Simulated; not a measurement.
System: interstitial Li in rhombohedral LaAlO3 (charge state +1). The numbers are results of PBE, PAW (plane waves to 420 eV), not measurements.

Cell of 120 host sites held at the relaxed PBE lattice; the Γ point alone; Fermi-Dirac width 0.01 eV, spin-restricted; finite-size errors left in. Static, classical nuclei. Spin-orbit coupling is left out. The charge state is imposed; whether it is stable for some Fermi level was not computed. Sites that were not tried may lie lower.

Barriers: single points on a 2×2×2 k-point mesh shifted by half a step along c at the bands' geometries (they differ from the bands' own by up to 0.14 eV, and are uncertain by about as much).

The step: a concerted move, in which Li travels most. Atoms about the jump, Cartesian Å from the middle of the jump, before and after:

```tsv
atom	x0	y0	z0	x1	y1	z1
Li1	0.00	-0.78	1.10	0.00	0.78	-1.10
O2	-1.50	-0.09	0.13	-1.50	0.09	-0.13
O3	0.17	2.10	0.00	0.19	2.18	0.11
O4	0.19	-2.18	-0.11	0.17	-2.10	0.00
O5	-0.10	-0.52	-2.21	-0.19	-0.62	-2.31
O6	-0.19	0.62	2.31	-0.10	0.52	2.21
La7	1.65	0.18	-0.25	1.65	-0.18	0.25
Al8	-1.33	-1.55	-1.08	-1.35	-1.54	-1.11
Al9	-1.35	1.54	1.11	-1.33	1.55	1.08
La10	-1.35	1.57	-2.21	-1.65	1.74	-2.45
La11	-1.65	-1.74	2.45	-1.35	-1.57	2.21
```

Question: Where do these atoms stand at the saddle point, and how high is it?

Answer: 
| atom | x | y | z |
|---|---|---|---|
| Li1 | -0.34 | 0.00 | 0.00 |
| O2 | -1.95 | 0.00 | 0.00 |
| O3 | 0.03 | 1.95 | -0.11 |
| O4 | 0.03 | -1.95 | 0.11 |
| O5 | -0.12 | -0.50 | -2.04 |
| O6 | -0.12 | 0.50 | 2.05 |
| La7 | 1.84 | 0.00 | 0.00 |
| Al8 | -1.45 | -1.64 | -1.14 |
| Al9 | -1.45 | 1.63 | 1.15 |
| La10 | -1.41 | 1.59 | -2.22 |
| La11 | -1.41 | -1.59 | 2.22 |
It lies 0.51 eV above the start and 0.51 eV above the end. The check of the saddle point's order was inconclusive, and it lies on a symmetry element of the cell, where a band can be held.
